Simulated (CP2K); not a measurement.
CP2K run on HfTeS (P3m1, 3 atoms in the cell): self-consistent single point.

Level of theory: PBEsol, GPW, DZVP-MOLOPT-SR-GTH basis, GTH-PBE potentials (GTH_POTENTIALS) in CP2K.

The change in words: lattice scaled by 0.98. Reference geometry:
```xyz
3
Lattice="3.8154 0.0000 0.0000 -1.9077 3.3042 0.0000 0.0000 0.0000 6.6061" Properties=species:S:1:pos:R:3 pbc="T T T"
Hf     0.0000     2.2028     0.1973
Te     0.0000     0.0000     4.9376
S      1.9077     1.1014     1.4712
```

Reference input (self-consistent single point, DFT PBEsol, GPW, DZVP-MOLOPT-SR-GTH basis, GTH-PBE potentials (GTH_POTENTIALS)): CUTOFF = 500 Ry; REL_CUTOFF = 50 Ry; SMEAR/METHOD = GAUSSIAN; SIGMA = 0.136 eV; KPOINTS/SCHEME = MACDONALD 8 8 4 0.0625 0.0625 0.125; XC_FUNCTIONAL = PBE:PBESOL; Hf/BASIS_SET = DZVP-MOLOPT-SR-GTH-q12; Hf/POTENTIAL = GTH-PBE-q12; Te/BASIS_SET = DZVP-MOLOPT-SR-GTH-q6; Te/POTENTIAL = GTH-PBE-q6; S/BASIS_SET = DZVP-MOLOPT-SR-GTH-q6; S/POTENTIAL = GTH-PBE-q6. This run's input differs from it in these lines:

```diff
@@ -65,5 +65,5 @@
     &CELL
-      A 3.81538000 0.00000000 0.00000000
-      B -1.90769000 3.30421600 0.00000000
-      C 0.00000000 0.00000000 6.60612000
+      A 3.73907200 0.00000000 0.00000000
+      B -1.86953600 3.23813200 0.00000000
+      C 0.00000000 0.00000000 6.47399800
       PERIODIC XYZ
```

Output, abridged:

```
 SCF WAVEFUNCTION OPTIMIZATION

  Step     Update method      Time    Convergence         Total energy    Change
     1 NoMix/Diag. 0.20E+00      -     1.59499291       -67.8618856942 -6.79E+01
     2 Broy./Diag. 0.20E+00      -     0.09867271       -68.0119581604 -1.50E-01
     3 Broy./Diag. 0.20E+00      -     0.16107882       -67.8450807448  1.67E-01
     4 Broy./Diag. 0.20E+00      -     0.07697296       -67.6967072710  1.48E-01
     5 Broy./Diag. 0.20E+00      -     0.04391995       -67.7039030026 -7.20E-03
     6 Broy./Diag. 0.20E+00      -     0.00230855       -67.6449951567  5.89E-02
   [... 5 lines left out ...]
    12 Broy./Diag. 0.20E+00      -     0.00000820       -67.6242121487  1.83E-04
    13 Broy./Diag. 0.20E+00      -     0.00000291       -67.6242198420 -7.69E-06
    14 Broy./Diag. 0.20E+00      -     0.00000167       -67.6242098458  1.00E-05
    15 Broy./Diag. 0.20E+00      -     0.00000030       -67.6242037807  6.07E-06
  *** SCF run converged in    15 steps ***

  Overlap energy of the core charge distribution:               0.00000000186686
  Self energy of the core charge distribution:               -114.37980128570662
  Core Hamiltonian energy:                                     24.59018084991660
  Hartree energy:                                              32.25681278889798
  Exchange-correlation energy:                                -10.09111832138383
  Smearing free energy correction:                             -0.00027781418856
  Fermi energy:                                                 0.23115324770630

  Total energy:                                               -67.62420378070506
  Total energy (extrapolated to sigma->0):                    -67.62406487361078

   [... lines left out ...]

 STRESS| Analytical stress tensor [bar]
 STRESS|                        x                   y                   z
 STRESS|      x        2.70559936645E+04   4.72312502501E-01  -5.10911653292E-01
 STRESS|      y        4.72312502501E-01   2.70563847369E+04   1.32322212726E-01
 STRESS|      z       -5.10911653292E-01   1.32322212726E-01   4.21616973871E+04
 STRESS| 1/3 Trace                                             3.20913585962E+04
```

The run converged in 15 iterations. Against the reference run the free energy goes up by 6.9 meV/atom, the pressure goes from -1.61 to 3.21 GPa and the largest force goes from 0.236 to 1.027 eV/Å.

The starting cell comes from a database of computed structures (which also holds hypothetical and non-ambient phases and stackings), without a prior relaxation at this level. For this run, on top of that: lattice scaled by 0.98. Values carry the incompleteness of an atom-centred basis. The potentials were made for another functional than the one used. With a pressure of about 3 GPa the cell is away from its equilibrium volume at this level. Forces in this geometry exceed 1 eV/Å.
